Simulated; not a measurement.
```
CELL_PARAMETERS angstrom
      4.23665     0.00000     0.00000
     -2.11833     3.66905     0.00000
      0.00000     0.00000    34.59769
ATOMIC_POSITIONS crystal
  Hg 0.00000 0.00000 0.00001
  S  0.00000 0.00000 0.07512
  Hg 0.33333 0.66667 0.10008
  S  0.33333 0.66667 0.17505
  Hg 0.66667 0.33333 0.20002
  S  0.66667 0.33333 0.27503
  Hg 0.00000 0.00000 0.30001
  S  0.00000 0.00000 0.37501
  Hg 0.33333 0.66667 0.39999
  S  0.33333 0.66667 0.47499
  Hg 0.66667 0.33333 0.49997
  S  0.66667 0.33333 0.57498
  Hg 0.00000 0.00000 0.59995
  S  0.00000 0.00000 0.67495
  Hg 0.33333 0.66667 0.69992
  S  0.33333 0.66667 0.77492
  Hg 0.66667 0.33333 0.79995
  S  0.66667 0.33333 0.87507
  Hg 0.33333 0.66667 0.90001
  S  0.33333 0.66667 0.97497
```

The numbers are results of PBE (plane waves to 420 eV, PAW), not measurements. Spin–orbit coupling is left out; with elements this heavy it can move edges by tenths of an eV. Its k-point mesh 12×12×2, Fermi–Dirac width 0.01 eV.

Question: This stack holds a planar fault. Which, and at what energy?

Answer: 1 × extrinsic fault in 3C of HgS (in a parent form that need not be the stable one), layers hccccccchc; about 13 mJ/m² each.
